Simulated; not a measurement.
Na2S, response to strain

Consider Na2S in the anti-fluorite structure (space group Fm-3m, No. 225).

```xyz
3
Lattice="0.0000 3.2507 3.2507 3.2507 0.0000 3.2507 3.2507 3.2507 0.0000" Properties=species:S:1:pos:R:3 pbc="T T T"
Na     1.6253     1.6253     1.6253
Na     4.8760     4.8760     4.8760
S      0.0000     0.0000     0.0000
```

Cartesian axes are those of the cell as printed.

Strains are applied to the cell and any free atomic positions relax.

All numbers come from PBEsol, without spin-orbit coupling.

Notes on the quantities. energy relative to the base: free energy F; pressure: mean of the normal stresses, compression positive.

| change | energy relative to the base | band gap | pressure |
|---|---|---|---|
| base | 0 meV/atom | 2.43 eV | 0.01 GPa |
| tensor shear ε_xy = +0.86 % | +0.4 meV/atom | (withheld) | 0.01 GPa |
| tensor shear ε_xy = +0.57 % | +0.2 meV/atom | 2.41 eV | 0.01 GPa |
| tensor shear ε_xy = +0.29 % | 0.0 meV/atom | 2.42 eV | 0.01 GPa |
| tensor shear ε_xy = +1.43 % | +1.0 meV/atom | (withheld) | 0.02 GPa |
| tensor shear ε_xy = +2.00 % | +2.0 meV/atom | (withheld) | 0.03 GPa |
| tensor shear ε_xy = +1.71 % | +1.5 meV/atom | 2.37 eV | 0.02 GPa |
| tensor shear ε_xy = +1.14 % | +0.7 meV/atom | 2.39 eV | 0.01 GPa |

Q: Some entries are withheld; estimate them.

A: 
- tensor shear ε_xy = +0.86 %, band gap: 2.40 eV
- tensor shear ε_xy = +1.43 %, band gap: 2.38 eV
- tensor shear ε_xy = +2.00 %, band gap: 2.36 eV

Stability against distortions was not tested.
